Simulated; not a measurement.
A periodic cell of Sc (hcp) whose third vector is tilted, so that it holds one planar fault; atoms relaxed along the normal.

```xyz
12
Lattice="3.3179 0.0000 0.0000 0.0000 5.1860 0.0000 2.2119 0.0000 17.2403" Properties=species:S:1:pos:R:3 pbc="T T T"
Sc     1.6589     0.0000     2.4752
Sc     1.6589     2.5930     0.6482
Sc     0.0000     0.0000    16.5921
Sc     0.0000     2.5930     3.4313
Sc     1.6589     0.0000     8.1462
Sc     1.6589     2.5930     6.2602
Sc     0.0000     0.0000     5.3040
Sc     0.0000     2.5930     9.0941
Sc     1.6589     0.0000    13.8090
Sc     1.6589     2.5930    11.9363
Sc     0.0000     0.0000    10.9801
Sc     0.0000     2.5930    14.7651
```

k-points: Γ-centred 12×8×3 mesh; occupations: Fermi-Dirac, 0.10 eV; spin polarisation not allowed. Spin-orbit coupling is left out.

**Question.** By how much is the crystal slipped, and what fault energy does the program with PBE give against the unslipped cell?

**Answer.** On the prismatic {10-10} plane the upper crystal moved by 8/12 of 1/3<11-20>, a shift of (2.21, 0.00) Å; the fault energy is 908 mJ/m² at the held height of the stack.
